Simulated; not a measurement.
The reference is ZrS₂ in the CdI2 type structure (space group P-3m1, No. 164; a = 3.675 Å, c = 5.861 Å; layered, stacked along the Cartesian z axis). Axes: x lies along a and z along c of the hexagonal cell.

Calculations: r2SCAN+rVV10, scalar-relativistic without spin-orbit coupling, earlier PAW set.

Now apply this change: uniaxial strain ε_zz = +1.98 %, all other strain components held at zero, atoms relaxed at fixed cell.

How does this affect the largest internal atomic displacement?

The largest internal atomic displacement amounts to 0.026 Å.

Predict the new energy relative to the base.

The energy increases by 0.9 meV/atom.

How does this affect the stress?

The stress (xx, yy, zz, yz, xz, xy; compression positive) is (-0.13, -0.13, -0.61, 0.00, 0.00, 0.00) GPa.

Whether these cells are dynamically stable was not tested.
